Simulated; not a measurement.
Start from Si3N4 (space group P6_3/m, No. 176; a = 7.664 Å, c = 2.927 Å). Axes: x lies along a and z along c of the hexagonal cell.

All numbers come from PBE/PAW, spin-orbit coupling left out.

For the base:

| Property | Value |
|---|---|
| Band gap | 4.25 eV |
| Gap character | indirect, Γ–A (33 % along) → Γ |

Perturbation: tensile biaxial strain of 1.59 % in the plane normal to [001], as in epitaxy on a mismatched substrate; the out-of-plane cell vector and the atoms relax.

Q: Estimate the effect on the band gap.

A: The band gap rises by 0.04 eV, from 4.25 eV to 4.29 eV.

Q: What does the calculation give for the ratio −ε⊥/ε∥ after the change?

A: The ratio −ε⊥/ε∥ amounts to 0.37.

Q: Predict the new gap character.

A: The gap character changes from indirect, Γ–A (33 % along) → Γ to indirect, Γ–A (33 % along) → L–M (11 % along).

Q: What happens to the in-plane stress?

A: The mean in-plane stress (compression positive) amounts to -8.3 GPa.

Whether these cells are dynamically stable was not tested.
